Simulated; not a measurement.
**Point defects in CsPbCl3**

Base system: a 10-atom supercell of CsPbCl₃ in the cubic perovskite structure (space group Pm-3m, No. 221; a = 5.619 Å) at its relaxed geometry.

One neutral defect a cell, atoms relaxed at fixed cell.

All numbers come from PBEsol (PAW; 420 eV plane waves; no SOC), earlier PAW set.

```json
[
 {"variant": "perfect supercell", "pressure": "0.0 GPa", "largest displacement of a host atom from its site in the perfect cell": "–"},
 {"variant": "Pb on a Cs site (antisite), symmetric start", "pressure": "-0.7 GPa", "largest displacement of a host atom from its site in the perfect cell": "0.00 Å"},
 {"variant": "Pb on a Cl site (antisite)", "pressure": "0.7 GPa", "largest displacement of a host atom from its site in the perfect cell": "2.28 Å"},
 {"variant": "H interstitial (started 2.39 Å from the nearest host atom)", "pressure": "…", "largest displacement of a host atom from its site in the perfect cell": "…"},
 {"variant": "Li interstitial (started 2.39 Å from the nearest host atom), symmetric start", "pressure": "1.3 GPa", "largest displacement of a host atom from its site in the perfect cell": "1.10 Å"},
 {"variant": "Pb vacancy", "pressure": "…", "largest displacement of a host atom from its site in the perfect cell": "…"}
]
```

**Question.** What belongs in the blanks?

**Answer.** 
- H interstitial (started 2.39 Å from the nearest host atom), pressure: -0.4 GPa
- H interstitial (started 2.39 Å from the nearest host atom), largest displacement of a host atom from its site in the perfect cell: 0.61 Å
- Pb vacancy, pressure: -0.9 GPa
- Pb vacancy, largest displacement of a host atom from its site in the perfect cell: 0.58 Å

The cell is small, so the values are those of an ordered compound at a high defect concentration; dilute-limit values will differ. The mesh was chosen for an insulator and is coarse for the gapless case. Defects with a symmetric start kept the site's symmetry and may sit on a saddle; the others started slightly shaken. Starting moments died away, wholly or in part, for Li interstitial (started 2.39 Å from the nearest host atom) and Pb vacancy; another magnetic solution may exist. Many cubic perovskites are stable only at high temperature; tilts and polar distortions were not tested in the perfect cell. Defect cells of lower symmetry can relax into them, so their displacements and pressures may come partly from the host's own instability and not from the defect alone. This is not the structure that CsPbCl3 has at room temperature and ambient pressure.
